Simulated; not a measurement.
## A computed series for GaP: pressure series

Take GaP in the zinc blende structure (space group F-43m, No. 216; a = 5.506 Å) as the base.

Cell and atoms are relaxed at each pressure.

Computed with PBE/PAW, without spin-orbit coupling.

For the base:

The band gap is 1.58 eV.

### Question
The aim is a band gap between 1.29 eV and 1.40 eV. Which of these changes reaches it?
A. pressure 3 GPa
B. pressure 1.5 GPa
C. pressure −2 GPa

### Answer
C, pressure −2 GPa. It gives 1.36 eV; pressure 1.5 GPa gives 1.61 eV; pressure 3 GPa gives 1.58 eV. Changes not listed may reach it too.

In these PBE runs the conduction-band minimum lies at Γ without load and near X at 1.5 GPa. Real GaP has an indirect gap, with the minimum near X, already without load, so the fall of the gap under tension found here need not hold for the real crystal.

Load acts through the strain it causes; cell and atoms are relaxed under it. Whether these cells are dynamically stable was not tested. GaP turns to a denser phase only at pressures far above the 3 GPa reached here.
